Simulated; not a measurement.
Terminations of the (111)A surface of 3C silicon carbide (Si plane on top), measured from the surface 'H on every top atom'. Atoms come from or go to: Ag: fcc Ag, As: rhombohedral As, Ga: alpha gallium, H: ½ H2(g), Pb: fcc Pb, Si: silicon. ΔE is the energy of forming the row's surface from that one (negative: more stable at these reservoirs); the vacuum level's shift is aligned on the shared bottom. No zero-point or thermal terms. These are constructed structures in small cells; real faces may alloy, dewet or reconstruct in larger ones, and not all known structures of the face are among them. Slabs of about 10 Å, Fermi-Dirac smearing of 0.025 eV. Bottom of the slabs: H caps. Relaxed from the named starts with such symmetry as they have, on meshes of like density; energies extrapolated to zero smearing; spin only where a row says so; no spin-orbit coupling, no U. Brackets mark spin-polarised runs, whose order is one that fits the cell. Where a second, spin-polarised start was run, the lower counts. A dash marks a value that is undefined for that row (no clear gap, or no work function of a gapped slab) or was not read reliably on its mesh.

Level of theory: PBE (plane waves to 420 eV, PAW).

```json
[
 {"surface": "2x2 Si adatom at H3", "atoms added per 1x1": "-1 H, +0.25 Si", "ΔE per 1x1 (eV)": "1.19", "slab gap (eV)": "–", "shift of the vacuum level (eV)": "0.74", "work function (eV)": "–"},
 {"surface": "full Si adlayer on top sites [spin, 0.1 μB a cell]", "atoms added per 1x1": "-1 H, +1 Si", "ΔE per 1x1 (eV)": "1.42", "slab gap (eV)": "–", "shift of the vacuum level (eV)": "-0.04", "work function (eV)": "–"},
 {"surface": "(√3x√3)R30° Ga adatom at H3", "atoms added per 1x1": "+0.333 Ga, -1 H", "ΔE per 1x1 (eV)": "1.11", "slab gap (eV)": "1.16", "shift of the vacuum level (eV)": "-0.96", "work function (eV)": "–"},
 {"surface": "(√3x√3)R30° Pb adatom at T4 [spin, 1.0 μB a cell]", "atoms added per 1x1": "-1 H, +0.333 Pb", "ΔE per 1x1 (eV)": "(withheld)", "slab gap (eV)": "–", "shift of the vacuum level (eV)": "-0.78", "work function (eV)": "–"},
 {"surface": "(√3x√3)R30° Pb adatom at H3 [spin start, no net moment]", "atoms added per 1x1": "-1 H, +0.333 Pb", "ΔE per 1x1 (eV)": "1.12", "slab gap (eV)": "–", "shift of the vacuum level (eV)": "-0.73", "work function (eV)": "4.17"},
 {"surface": "(√3x√3)R30° Ag adatom at T4", "atoms added per 1x1": "+0.333 Ag, -1 H", "ΔE per 1x1 (eV)": "1.54", "slab gap (eV)": "–", "shift of the vacuum level (eV)": "-0.78", "work function (eV)": "4.01"},
 {"surface": "full As adlayer on top sites", "atoms added per 1x1": "+1 As, -1 H", "ΔE per 1x1 (eV)": "0.31", "slab gap (eV)": "–", "shift of the vacuum level (eV)": "-0.02", "work function (eV)": "–"}
]
```

Problem. Some entries are withheld; supply them.

Solution. 
- (√3x√3)R30° Pb adatom at T4 [spin, 1.0 μB a cell], ΔE per 1x1 (eV): 1.00
